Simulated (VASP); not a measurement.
## SnO2: energy against strain

SnO2 (rutile, P4_2/mnm, 12.142 Å³/atom and stress up to 0.21 GPa in the relaxed cell, c along z) under a strain ε along c (axis z), the other axes held. r2SCAN in VASP (plane waves, PAW), 600 eV, 8×8×10 Γ-centred mesh, Gaussian smearing 0.05 eV; ions are relaxed, or left where forces stay under 0.02 eV/Å, within the symmetry of each cell.

Here s stands for strain and y for E less E0.

```
strain (%)  E less E0 (meV/atom)
----------  --------------------
-1.00                       1.88
-0.50                       0.51
0.00                        0.00
0.50                        0.31
1.00                        1.44
2.00                           ?
```

The 5 complete rows are fitted with a parabola, y against s. Least squares gives y = -0.003 - 0.2160·s + 1.6629·s². Residuals (row less fit): 0.004, -0.011, 0.003, 0.005, -0.004; standard error 0.010 (degrees of freedom: 2). Twice the quadratic coefficient over the volume, 2 × 1.6629 meV × 10⁴ × 0.1602 / 12.142 Å³, is the elastic constant C33 = 439 ± 3 GPa (± standard error of the fit, which holds the terms cut off).

**Question.** Estimate the missing y (s = 2.00); what did the run itself give?

**Answer.** y = -0.003 - 0.2160 × 2.0 + 1.6629 × 2.0² = 6.217 meV/atom. The calculation gives 5.97 meV/atom, 0.247 meV/atom below the prediction (4.1 % of the range of y in the table). The row lies outside the fitted rows, so this is an extrapolation. From the scatter of the fitted rows alone, a prediction at this place has a standard error of 0.039 meV/atom, so the miss is 6.3 times that.

A polynomial of degree 3 through the 8 other runs of the series gives 5.99 there, so most of the miss is curvature that the fit leaves out. Rows are the converged runs of the series near zero and its far end, less any whose ions stayed unrelaxed beside relaxed ones; series whose fitted rows scatter by over a few per cent of the range, as at a crossing or softening among them, aren't shown in this form. Most that stay on the fit to the last digits aren't either.
